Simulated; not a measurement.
**Worked sum: formation energy of HfO2 (fluorite, Fm-3m) from the elements**

This concerns the formation energy of HfO2 (fluorite, Fm-3m) from the elements. Reaction: Hf (hcp) + O2 (gas) → HfO2 (fluorite). The sign is products less reactants. The value is per atom of the solid.

HfO2 (fluorite, Fm-3m), 3 atoms in the primitive cell. This is the high-temperature cubic phase, held at its symmetry in a static calculation; the stable phase at room temperature is monoclinic. Conventional cell: a = b = c = 5.098 Å, α = β = γ = 90.00°.

Setting: static, neutral cells (PAW) whose structures rest at the PBE level. The program runs with its PAW set soft_1. Other levels take these structures. The lattices are those relaxed with PBE, so at other levels the solids can be strained. A dispersion term (D3(BJ), or D4 for r2SCAN) was computed beside these levels and is taken off wherever the name lacks it. Space groups of crystals are read within 0.01 Å. The runs are scalar-relativistic, without spin-orbit coupling.

Total energies of the cells in eV, at zero smearing width. They compare only within one column; the weights balance every element.

| cell | atoms | weight | r2SCAN |
|---|---|---|---|
| HfO2 (fluorite) | 3 | +2 | -16876.90049 |
| Hf (hcp) | 2 | −1 | -31467.58082 |
| O2 (gas) | 2 | −2 | -1131.97288 |

r2SCAN: 2 × (-16876.90049) − (-31467.58082) − 2 × (-1131.97288) = -22.274 eV; dividing by 6 atoms gives -3.71 eV/atom.

What follows from the r2SCAN value: A formula unit of HfO2 has 3 atoms, so in the fluorite phase it forms with -3.7124 × 3 = -11.137 eV, or -1074.6 kJ/mol at 96.485 kJ/mol per eV.
